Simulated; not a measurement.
Checking a run of the unnamed code on Ge3N4 (P6_3/m, 14 atoms in the cell). The aim is a self-consistent single point with DFT, PBE, plane waves, PAW files.

Input as run:

Unnamed-code input:
```yaml
crystal:
  lattice:
    - [8.021142, 0.000000, 0.000000]
    - [-4.010571, 6.946512, 0.000000]
    - [0.000000, 0.000000, 3.072111]
  atoms:
    - { symbol: Ge, position: [0.829150, 0.235480, 0.750000] }
    - { symbol: Ge, position: [0.170850, 0.764520, 0.250000] }
    - { symbol: Ge, position: [0.593670, 0.829150, 0.250000] }
    - { symbol: Ge, position: [0.406330, 0.170850, 0.750000] }
    - { symbol: Ge, position: [0.764520, 0.593670, 0.750000] }
    - { symbol: Ge, position: [0.235480, 0.406330, 0.250000] }
    - { symbol: N, position: [0.666667, 0.333333, 0.750000] }
    - { symbol: N, position: [0.333333, 0.666667, 0.250000] }
    - { symbol: N, position: [0.669630, 0.972720, 0.750000] }
    - { symbol: N, position: [0.330370, 0.027280, 0.250000] }
    - { symbol: N, position: [0.696910, 0.669630, 0.250000] }
    - { symbol: N, position: [0.303090, 0.330370, 0.750000] }
    - { symbol: N, position: [0.027280, 0.696910, 0.750000] }
    - { symbol: N, position: [0.972720, 0.303090, 0.250000] }
basis:
  ecutwfc: 15.4 Ry
kpoints:
  mp_grid:
    grid: [3, 3, 6]
hamiltonian:
  xc: pbe
  pseudopotentials:
    paw: { folder: ./paw }
    kind: paw
scf:
  occupations:
    method: gaussian
    width: 0.0007 Ry
output:
  forces: true
  eigenvalues: true
  stress: true
```

Output, abridged:

```
   [... lines left out ...]
WARN dft: RAYON_NUM_THREADS=1 ignored (pool sized by the plan → 1); use --threads N
Pseudopotentials: kind: paw
Pseudopotential: Ge, paw, valence charge 14
Pseudopotential: N, paw, valence charge 5
Crystal: 14 atoms, lattice volume = 171.175 Å³
Basis set: ecut = 209.5276740941076 eV, 1195 PW (Γ), exchange–correlation on 80×80×30 points (8 copies of the dense FFT grid, shifted against one another)
Bands: 76, of which v1, the nominal top of the filled ones, is band 62 counted from 1 (61 counted from 0)
Symmetry: 12 space group operations
Space group: P63/m (ITA 176), of the structure as read, at distance tolerance 5.6e-5 Å
k-points: 12 of 54
Initial density: superposition of atomic densities (chi_scale 0.1, normalization cell, long waves kept (reshape's long-wave potential 0.00 eV rms))
Initial wavefunctions: pseudopotential atomic-orbital guess
Eigensolver: davidson
Functional: x = pbe(κ = 0.804, μ = 0.2195149727645171), c = pbe(β = 0.06672455060314922)
SCF iter   1: F=—  HF=-28808.611345 eV  |F-HF|=—  |Δ(HF+E_count)|=         —  Δρ=1.03e-1  dr2=1.55e1  ethr=3.10e-3  ⟨swp⟩=6.2  Hψ=3508  notcnv=0  defer=18
all-band conjugate gradients solve this SCF's bands
preconditioner: auto → Resta (q_TF=auto, 2.586 Å⁻¹)
SCF iter   2: F=—  HF=-28802.008152 eV  |F-HF|=—  |Δ(HF+E_count)|=    6.60e0  Δρ=5.22e-2  dr2=2.06e0  ethr=3.10e-3  ⟨swp⟩=3.0  Hψ=1934  notcnv=0  defer=97
   [... lines left out ...]
SCF iter   7: F=—  HF=-28801.531398 eV  |F-HF|=—  |Δ(HF+E_count)|=   1.05e-4  Δρ=1.15e-4  dr2=3.15e-5  ethr=7.94e-7  ⟨swp⟩=2.0  Hψ=1197  notcnv=0  defer=97
SCF iter   8: F=—  HF=-28801.531316 eV  |F-HF|=—  |Δ(HF+E_count)|=   8.21e-5  Δρ=2.49e-5  dr2=2.08e-6  ethr=2.54e-8  ⟨swp⟩=2.1  Hψ=1327  notcnv=0  defer=97
SCF iter   9: F=-28801.531324 eV  HF=-28801.531324 eV  |F-HF|=2.34e-7  |Δ(HF+E_count)|=   7.49e-6  Δρ=6.10e-6  dr2=6.67e-8  ethr=8.06e-11  ⟨swp⟩=10.8  Hψ=4540  notcnv=0
SCF 1 converged in 9 iterations: F = -28801.531324 eV  dr2 = 6.67e-8
Free energy (F): -28801.531324 eV
Internal energy: -28801.531324 eV  (E = F + TS)
E sigma→0 (E₀):  -28801.531324 eV
Fermi energy:    9.887862 eV
--- Forces (eV/Å), atoms counted from 1 ---
  atom   1  Ge     0.21387900     0.22081833     0.00000000
  atom   2  Ge    -0.21387900    -0.22081833    -0.00000000
  atom   3  Ge    -0.08429478     0.29563381     0.00000000
  atom   4  Ge     0.08429478    -0.29563381    -0.00000000
  atom   5  Ge    -0.29817378     0.07481548     0.00000000
  atom   6  Ge     0.29817378    -0.07481548    -0.00000000
  atom   7  N     -0.00000000     0.00000000     0.00000000
  atom   8  N      0.00000000    -0.00000000    -0.00000000
   [... lines left out ...]
  atom  14  N     -0.13518055     0.17741309     0.00000000
--- Stress (GPa, compression-positive) ---
       20.805388       0.000001      -0.000000
       -0.000001      20.805388       0.000000
       -0.000000       0.000000      22.494440
  P = ⅓ Tr σ = 21.3684 GPa (213.684 kbar)
  The stress holds the Pulay correction. Without it, at fixed plane waves, as pw.x and ABINIT print it: P = -125.6050 GPa
```

Task: Is anything amiss in this input, and did it matter?

Result: The run is not sound. The fault is a basis or grid far too coarse for these potentials. Far below the cutoff that the potentials were made for, the basis cannot represent the orbitals near the nuclei, and energies, forces and above all the stress go wrong. To fix it, restore the cutoff that the potentials need and check convergence. The run converged in 9 iterations without an error; against the sound input the free energy goes up by 2.88 eV/atom, the pressure goes from 8.18 to 21.37 GPa, the largest force goes from 0.078 to 0.307 eV/Å and the gap on the mesh goes from 2.283 to 1.706 eV. At a fixed set of plane waves, without the program's Pulay estimate, the pressure is -125.61 GPa against 7.84 GPa.

An input that runs soundly differs in these lines (not the only fix; some lines may just follow from the change or write a value another way):
```diff
-basis:
-  ecutwfc: 15.4 Ry
```

With that input, the run converged in 10 iterations: free energy E − TS (on the zero of these files) -28841.8271 eV; top of the valence band (on the code's own zero) 9.00 eV; gap on the k-point mesh 2.28 eV; pressure 8.18 GPa; largest force (vector length) 0.078 eV/Å (DFT, PBE, plane waves, PAW files).

On the sound input: the starting cell comes from a database of computed structures (which also holds hypothetical and non-ambient phases and stackings), without a prior relaxation at this level. Its lattice was rescaled by a random factor within 2.5 % of one. With a pressure of about 8 GPa the cell is away from its equilibrium volume at this level. The unnamed code's pressure includes its estimate of the finite-basis (Pulay) stress.
